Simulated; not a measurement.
Surface energy of the (101) surface of TiAl3 in its 1x1 cell (cut with top plane Ti, bottom plane Al), outermost plane spacing 0.88 Å in the ideal cut, worked from total energies, which count from the potentials' own zero.

Computed with PBE (plane waves to 420 eV, PAW).

Set-up: 12 atoms, Al9Ti3, 9.7 Å thick at the start (thin: gaps and levels are the slab's own); mesh 11x8x1; 0.1 eV smearing; dipole correction on; all atoms relaxed; held to the part of the start's symmetry that mesh and held atoms allow; no spin, no spin-orbit, no U.

| quantity | value |
|---|---|
| slab, Al9Ti3 | -12336.3907 eV |
| bulk cell, Al3Ti, on the slab's in-plane mesh | -4113.7620 eV |
| area of one face | 18.151 Å² |

What surface energy follows, as the mean over the slab's two faces?

the slab holds N = 3 bulk cells, so E(slab) − N·E(bulk) = 4.895 eV. Divided by 2A = 36.30 Å² this is 134.8 meV/Å², and with 1 eV/Å² = 16.02 J/m², γ = 2.16 J/m².
